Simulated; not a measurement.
## CaO: point defects

Take a 16-atom supercell of CaO in the rock salt structure (space group Fm-3m, No. 225) at its relaxed geometry as the base.

```
CaO
1.0
    0.00000     4.79479     4.79479
    4.79479     0.00000     4.79479
    4.79479     4.79479     0.00000
O Ca
8 8
Direct
  0.00000   0.00000   0.00000
  0.00000   0.00000   0.50000
  0.00000   0.50000   0.00000
  0.00000   0.50000   0.50000
  0.50000   0.00000   0.00000
  0.50000   0.00000   0.50000
  0.50000   0.50000   0.00000
  0.50000   0.50000   0.50000
  0.25000   0.25000   0.25000
  0.25000   0.25000   0.75000
  0.25000   0.75000   0.25000
  0.25000   0.75000   0.75000
  0.75000   0.25000   0.25000
  0.75000   0.25000   0.75000
  0.75000   0.75000   0.25000
  0.75000   0.75000   0.75000
```

One neutral defect a cell, atoms relaxed at fixed cell.

Level of theory: r2SCAN/PAW, no spin-orbit coupling.

| case | pressure | largest displacement of a host atom from its site in the perfect cell |
|---|---|---|
| perfect supercell | 0.0 GPa | – |
| Ca interstitial (started 1.87 Å from the nearest host atom) | 13.1 GPa | 0.33 Å |
| O vacancy, symmetric start | 2.6 GPa | 0.03 Å |
| Ca interstitial (started 1.70 Å from the nearest host atom), symmetric start | 14.8 GPa | 0.53 Å |
| C on a O site | 4.1 GPa | 0.07 Å |
| O on a Ca site (antisite), symmetric start | -0.1 GPa | 0.13 Å |

Perfect CaO is non-magnetic; other spin states of the defects were not ruled out. In so small a cell the defect repeats every few ångströms: this is an ordered compound, not a dilute defect. The mesh was chosen for an insulator and is coarse for the gapless case. Defects with a symmetric start kept the site's symmetry and may sit on a saddle; the others started slightly shaken. Seeded moments were not kept for Ca interstitial (started 1.87 Å from the nearest host atom), O vacancy and Ca interstitial (started 1.70 Å from the nearest host atom).
